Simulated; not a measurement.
## Ru vacancy + Mo on the Ru site (hcp Ru host)

All values below come from PBE, PAW (plane waves to 420 eV). Details: 48-site cell; 4×4×4 shifted k-points; start: the Ru site; Ru 2.66 Å away; not converged in cell size; the relaxation kept the symmetry of the starting site; relaxed from one start, so a lower configuration may exist; flagged in the runs: a host that isn't quite at rest in this cell.

Neighbours after relaxation, in Å: of the emptied site: Mo 2.58, Ru 2.62, Ru 2.62, Ru 2.65, Ru 2.65, Ru 2.65, Ru 2.71, Ru 2.71 (the shell may go on); of the Mo atom: Ru 2.64, Ru 2.64, Ru 2.64, Ru 2.64, Ru 2.70, Ru 2.71, Ru 2.71, Ru 2.73 (the shell may go on).

Formation energies E_f are those of the neutral cell. Chemical conditions: host crystal and elements as references (Δμ(Ru) = 0.00 eV, Δμ(Mo) = 0.00 eV; Mo taken from its element, since no compound that bounds it was computed at this level; only phases computed here count, gases as isolated molecules at 0 K). Reference phases: Mo: bcc Mo, Ru: hcp Ru.

| charge | moment (μB) | largest move off a lattice site (Å) | E_f, host crystal and elements as references (eV) |
|---|---|---|---|
| 0 | not spin-polarised | 0.09 | 2.48 |

Flagged in the runs: a host that isn't quite at rest in this cell.

All states together cost roughly 60 core-minutes.
